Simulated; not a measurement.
**hcp Mg (0 0 1) on litharge SnO (0 0 1) (film strained to the substrate, started from cuts of the bulks and a machine-learned relaxation; slabs O12Sn18 and Mg20, which can lie off the formulas)**

A periodic stack without vacuum, hcp Mg (0 0 1) on litharge SnO (0 0 1) (film strained to the substrate, started from cuts of the bulks and a machine-learned relaxation; slabs O12Sn18 and Mg20, which can lie off the formulas): substrate slab O12Sn18, film Mg20, surface cells [[-1, 2], [-1, -1]] and [[-2, 1], [-1, -2]], film strained by -1.3 and +2.6 %, outermost planes Sn/Sn and Mg/Mg as cut, which need not be the usual terminations and can put a slab off its formula.

The start was prepared with a machine-learned potential, and the result is one local minimum, with the in-plane cell held and forces under 0.04 eV/Å; the film can end far from its bulk form. The substrate slab here is Sn-rich: two SnO layers with an extra oxygen-free Sn plane on each side, so Mg touches those Sn planes. The barriers belong to this thin slab and were not tested against its thickness; the small hole barrier is the least certain in relative terms.

Level of theory: PBE (plane waves to 420 eV, PAW). Spin–orbit coupling is left out; the runs are not spin-polarised. Its k-point mesh 3×5×1, Fermi–Dirac width 0.05 eV.

| Quantity | Value |
|---|---|
| interface area | 44.9 Å² |
| period | 25.93 Å |
| heights between the nearest atoms of the two slabs at the two interfaces | 2.35 and 2.34 Å |
| Mg–Sn contacts across the interfaces within 1.22 times the sum of covalent radii | 18, mean 3.09 Å |
| hole barrier (PBE) | 0.10 eV |
| electron barrier (PBE) | 0.38 eV |

```
CELL_PARAMETERS angstrom
      8.64916     0.00000     0.00955
     -1.72983     5.18949    -0.00393
      2.19056    -1.45097    25.93455
ATOMIC_POSITIONS crystal
  O  0.28705 0.20014 0.20193
  O  0.62107 0.86797 0.20214
  O  0.95405 0.53475 0.20248
  O  0.28740 0.70004 0.20221
  O  0.62105 0.36681 0.20190
  O  0.95392 0.03572 0.20248
  Sn 0.12955 0.35531 0.15642
  Sn 0.46291 0.02084 0.15610
  Sn 0.79668 0.68930 0.15886
  Sn 0.61821 0.53980 0.04371
  Sn 0.81403 0.14670 0.04215
  Sn 0.01267 0.73512 0.04352
  O  0.24817 0.25072 0.39670
  O  0.58204 0.92040 0.39754
  O  0.91472 0.58980 0.39730
  O  0.24853 0.75108 0.39724
  O  0.58182 0.42059 0.39656
  O  0.91423 0.08920 0.39771
  Sn 0.09167 0.40815 0.35265
  Sn 0.42228 0.07151 0.35234
  Sn 0.75772 0.74359 0.35251
  Sn 0.44363 0.54524 0.24654
  Sn 0.77814 0.21387 0.24704
  Sn 0.11379 0.88142 0.24687
  Sn 0.90687 0.34140 0.55308
  Sn 0.51139 0.14460 0.55284
  Sn 0.71163 0.76274 0.55701
  Sn 0.40548 0.59836 0.44295
  Sn 0.73883 0.26883 0.44054
  Sn 0.07348 0.93440 0.44324
  Mg 0.29249 0.22048 0.64797
  Mg 0.48763 0.82022 0.64937
  Mg 0.89516 0.02476 0.64977
  Mg 0.09431 0.61972 0.64750
  Mg 0.69084 0.42667 0.65018
  Mg 0.07337 0.30563 0.74890
  Mg 0.27351 0.90696 0.74902
  Mg 0.67267 0.10527 0.74892
  Mg 0.87327 0.70704 0.74904
  Mg 0.47146 0.50726 0.74956
  Mg 0.25143 0.27682 0.85044
  Mg 0.45365 0.87764 0.85069
  Mg 0.85298 0.08122 0.84871
  Mg 0.05308 0.67898 0.84873
  Mg 0.65365 0.48044 0.84884
  Mg 0.03804 0.36508 0.94892
  Mg 0.23506 0.96514 0.95065
  Mg 0.62843 0.16190 0.94901
  Mg 0.83326 0.77013 0.94720
  Mg 0.42856 0.56185 0.95181
```
